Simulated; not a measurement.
# Energy of ZrGe (space group No. 194) less that of ZrGe (space group No. 62), by level of theory

The No. 194 cell is a hypothetical one of the TiAs type; the No. 62 cell is of the FeB type. No measured value is used here.

```
level (code)         value (meV/atom)
-------------------  ----------------
PBE                      138
PBEsol                   180
PBE-D3(BJ)               ___
```

Task: What belongs in the gaps?

Result: 
- PBE-D3(BJ), value (meV/atom): 185

Each level is taken at its own relaxed cell. The program's density-functional and Hartree–Fock values are scalar-relativistic unless marked +SOC, with PAW data made under PBE.
